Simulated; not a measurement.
Base system: Rh in the fcc (Cu type) structure (space group Fm-3m, No. 225; relaxed with 0.1 eV smearing).

```
Rh
1.0
    0.00000     1.90077     1.90077
    1.90077     0.00000     1.90077
    1.90077     1.90077     0.00000
Rh
1
Direct
  0.00000   0.00000   0.00000
```

Cartesian axes are those of the cell as printed.

Computed with r2SCAN (PAW; 500 eV plane waves; no SOC).

Strains are applied to the cell and any free atomic positions relax; under biaxial strain the out-of-plane vector relaxes too.

One change was made to it. Results:

| quantity | base | after |
|---|---|---|
| pressure (mean of the normal stresses, compression positive) | 0.0 GPa | 11.8 GPa |
| energy relative to the base (free energy F) | 0 meV/atom | +36 meV/atom |

Question: Which change produced these results?
A) biaxial strain −1.25 %, plane normal [111], relaxed out of plane
B) biaxial strain −0.42 %, plane normal [111], relaxed out of plane
C) biaxial strain −2.50 %, plane normal [111], relaxed out of plane
D) biaxial strain −0.83 %, plane normal [111], relaxed out of plane

Answer: C, biaxial strain −2.50 %, plane normal [111], relaxed out of plane. For comparison, the energy relative to the base in the other runs: biaxial strain −0.42 %, plane normal [111], relaxed out of plane gives +0.9 meV/atom; biaxial strain −1.25 %, plane normal [111], relaxed out of plane gives +8.5 meV/atom; biaxial strain −0.83 %, plane normal [111], relaxed out of plane gives +3.7 meV/atom.

Stability against distortions was not tested. The final runs are not spin-polarised.
